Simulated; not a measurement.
For CdSe (Fm-3m, No. 225; start mp-1055; another space group than a measured phase of this formula), PBEsol (PAW) gives:

```
Quantity                      Result
---------------------------  -------
lattice constant a           5.627 Å
band gap at the PBEsol cell  0.00 eV
```

Question: What does r²SCAN (PAW) give for the same quantities?

Answer: 
- lattice constant a: 5.686 Å (rises by 1.0 %)
- band gap at the PBEsol cell: 0.02 eV, indirect, on an 18×18×18 mesh (a finer mesh could close it). The band edges move far more than the printed gaps: under PBEsol the bands overlap by 0.54 eV

Changes are worked out from the printed values.

Unless a cell is named, each level is at its own relaxed cell (PBEsol 22.28, r²SCAN 22.98 Å³/atom).

Levels without +SOC have no spin–orbit coupling; where heavier elements are present it shifts gaps, mostly down, and can invert bands. A gap of zero means that the bands touch or overlap. Density-functional gaps are differences of (generalised) Kohn–Sham levels.

Caveats: the relaxation could not lower the start's symmetry, so the cell can be a saddle point above a distorted one (PBEsol, r²SCAN). The program's density-functional and Hartree–Fock values are scalar-relativistic unless marked +SOC, with PAW data made under PBE.

A start named mp-… is a Materials Project structure, which can be a computed phase never made.
